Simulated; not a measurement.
Structures of equal composition on the (000-1) surface of wurtzite CdSe (Se plane on top): 2x2 In adatom at H3; 2x2 In adatom at T4. The slabs share one bottom face, and each structure is named by its start. These are constructed structures in small cells; real faces may alloy, dewet or reconstruct in larger ones, and not all known structures of the face are among them. Slabs of about 15 Å with all that they carry, Fermi-Dirac smearing of 0.025 eV. Bottom of the slabs: H caps. Relaxed from the named starts with such symmetry as they have, on meshes of like density; energies extrapolated to zero smearing; no spin-orbit coupling, no U. Spin-polarised runs, if any, are marked in brackets, and their order is one that fits the cell; the others ran without spin. Where a second, spin-polarised start was run, the lower counts.

Calculation: PBE (plane waves to 420 eV, PAW).

### Question
Rank these by energy per 1x1 cell (lowest first), as PBE gives it.

### Answer
2x2 In adatom at H3 (0.000 eV [spin, 0.8 μB a cell], no gap over 0.04 eV on the mesh), 2x2 In adatom at T4 (0.024 eV [spin, 1.0 μB a cell], a narrow gap of 0.12 eV by band count)
